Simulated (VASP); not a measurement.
Sn: shear stress against shear

Sn (diamond, Fd-3m, 33.957 Å³/atom and stress up to 0.08 GPa in the relaxed cell, cube axes along x, y and z) under an engineering shear γ in the xy plane. LDA in VASP (plane waves, PAW), 480 eV, 8×8×8 Γ-centred mesh, Methfessel-Paxton smearing 0.10 eV; ions are relaxed, or left where forces stay under 0.02 eV/Å, within the symmetry of each cell. Stress is positive for a compressed cell.

Here s stands for strain and y for shear stress.

```csv
strain (%),shear stress (GPa)
0.00,0.00
0.50,-0.13
1.00,-0.24
1.50,-0.35
3.00,?
```

Q: Using a straight line, estimate the missing y at s = 3.00 from the other rows, showing the fit.

A: Means: s 0.75000, y -0.180. About the means, the sum of products is -0.29000 and the sum of squares of s is 1.2500; the slope is their ratio. Least squares gives y = -0.006 - 0.2320·s. Residuals (row less fit): 0.006, -0.008, -0.002, 0.004; standard error 0.008 (degrees of freedom: 2). The slope gives the elastic constant C44 = 23.2 ± 0.7 GPa (± standard error of the fit, which holds the terms cut off). At the withheld row, y = -0.006 - 0.2320 × 3.0 = -0.702 GPa. The calculation gives -0.65 GPa, 0.052 GPa above the prediction (8.0 % of the range of y in the table). The row lies outside the fitted rows, so this is an extrapolation. From the scatter of the fitted rows alone, a prediction at this place has a standard error of 0.018 GPa, so the miss is 2.9 times that.

A polynomial of degree 3 through the 6 other runs of the series gives -0.64 there, so most of the miss is curvature that the fit leaves out. This level leaves no gap over 0.05 eV at strain 0.00, 0.50, 1.00, 1.50, 3.00 %. Sn is here grey tin, stable below 13 °C. Rows are the converged runs of the series near zero and its far end, less any whose ions stayed unrelaxed beside relaxed ones; series whose fitted rows scatter by over a few per cent of the range, as at a crossing or softening among them, aren't shown in this form. Most that stay on the fit to the last digits aren't either.
